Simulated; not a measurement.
A structure of Ge 3C slid on a glide plane off equilibrium:

```xyz
12
Lattice="4.0729 0.0000 0.0000 -2.0365 3.5273 0.0000 0.0000 2.9394 19.9532" Properties=species:S:1:pos:R:3 pbc="T T T"
Ge     0.0000     0.0000     0.0000
Ge     0.0000     0.0000     2.4941
Ge     0.0000     2.3515     3.3255
Ge     0.0000     2.3515     5.8197
Ge     0.0000     4.7030     6.6511
Ge     0.0000     4.7030     9.1452
Ge     0.0000     0.0000     9.9766
Ge     0.0000     0.0000    12.4708
Ge     0.0000     2.3515    13.3021
Ge     0.0000     2.3515    15.7963
Ge     0.0000     4.7030    16.6277
Ge     0.0000     4.7030    19.1218
```

Computed with PBE (plane waves to 420 eV, PAW). Spin–orbit coupling is left out. Its k-point mesh 12×12×2, Fermi–Dirac width 0.01 eV.

Q: What forces act on the atoms (eV/Å, in the order given)?

A: 
| atom | Fx | Fy | Fz |
|---|---|---|---|
| Ge1 | 0.000 | -10.038 | 3.860 |
| Ge2 | 0.000 | -0.052 | 0.023 |
| Ge3 | 0.000 | 0.013 | 0.014 |
| Ge4 | 0.000 | -0.019 | -0.007 |
| Ge5 | 0.000 | 0.011 | -0.012 |
| Ge6 | 0.000 | -0.008 | 0.006 |
| Ge7 | 0.000 | 0.008 | -0.006 |
| Ge8 | 0.000 | -0.011 | 0.012 |
| Ge9 | 0.000 | 0.019 | 0.007 |
| Ge10 | 0.000 | -0.013 | -0.014 |
| Ge11 | 0.000 | 0.052 | -0.023 |
| Ge12 | 0.000 | 10.038 | -3.860 |
